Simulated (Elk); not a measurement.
Input and output of a self-consistent single point for Sr (Fm-3m, 1 atom in the cell) (Elk).

Method: PBE, all-electron FP-LAPW, Elk's shipped species files, default APW+lo basis (Elk).

The change in words: lattice scaled by 0.98; gmaxvr: default → 6 1/bohr. Reference geometry:
```xyz
1
Lattice="0.0000 3.0309 3.0309 3.0309 0.0000 3.0309 3.0309 3.0309 0.0000" Properties=species:S:1:pos:R:3 pbc="T T T"
Sr     0.0000     0.0000     0.0000
```

Reference input (self-consistent single point, DFT, PBE, all-electron FP-LAPW, Elk's shipped species files, default APW+lo basis): xctype = 20; rgkmax = 7; stype = 3; swidth = 0.00367493 Ha; ngridk = 7 7 7. This run's input differs from it in these lines:

```diff
@@ -9,2 +9,5 @@
 
+gmaxvr
+  6.0
+
 stype
@@ -16,5 +19,5 @@
 avec
-    0.0000000000    5.7275331166    5.7275331166
-    5.7275331166    0.0000000000    5.7275331166
-    5.7275331166    5.7275331166    0.0000000000
+    0.0000000000    5.6129816984    5.6129816984
+    5.6129816984    0.0000000000    5.6129816984
+    5.6129816984    5.6129816984    0.0000000000
```

Output (repeated stretches shortened):

```
│ Self-consistent loop started │
│ Loop number : 1 │
 total energy                :     -3181.36267200
│ Loop number : 2 │
 total energy                :     -3181.35062279
RMS change in Kohn-Sham potential (target) :   0.1263501737     (  0.1000000000E-05)
Absolute change in total energy (target)   :   0.1204921308E-01 (  0.1000000000E-03)
│ Loop number : 3 │
 total energy                :     -3180.66787527
RMS change in Kohn-Sham potential (target) :   0.6479365336E-01 (  0.1000000000E-05)
Absolute change in total energy (target)   :   0.6857598204     (  0.1000000000E-03)
│ Loop number : 4 │
   [... lines left out ...]
Absolute change in total energy (target)   :   0.1291276766E-02 (  0.1000000000E-03)
│ Loop number : 11 │
 total energy                :     -3179.91612058
RMS change in Kohn-Sham potential (target) :   0.4288394073E-06 (  0.1000000000E-05)
Absolute change in total energy (target)   :   0.3406132500E-03 (  0.1000000000E-03)
│ Loop number : 12 │
 total energy                :     -3179.91611680
RMS change in Kohn-Sham potential (target) :   0.1568611242E-06 (  0.1000000000E-05)
Absolute change in total energy (target)   :   0.8893471932E-04 (  0.1000000000E-03)
Convergence targets achieved

│ Loop number : 13 │

Energies :
 Fermi                       :     0.122959739241
 total energy                :     -3179.91611264

Density of states at Fermi energy :    33.05659236
 (states/Hartree/unit cell)

Estimated indirect band gap :   0.8612847302E-02
 from k-point     13 to k-point     20
Estimated direct band gap   :   0.1128668797E-01
 at k-point     13

Charges :
 core                        :    28.00000000
 valence                     :    10.00000000
 interstitial                :    2.078363627
 muffin-tins (core leakage)
  species :    1 (Sr)
   atom    1                 :    35.92163637     (  0.2887575974E-04)
 total in muffin-tins        :    35.92163637
 total calculated charge     :    38.00366897
 total charge                :    38.00000000
 error                       :   0.3668972368E-02

│ Self-consistent loop stopped │
```

The run converged in 13 iterations. The count includes the last loop, which Elk runs after its targets are met. Against the reference run the free energy goes up by 1.9 meV/atom.

The starting cell has typed, rounded lattice constants, without a prior relaxation at this level. Its lattice was rescaled by up to half a per cent. For this run, on top of that: lattice scaled by 0.98. Values depend on the basis (sphere radii, cutoffs, local orbitals), which need not be converged. The log's line on a gap gives a spacing of levels on this mesh, which the program prints for metals too.
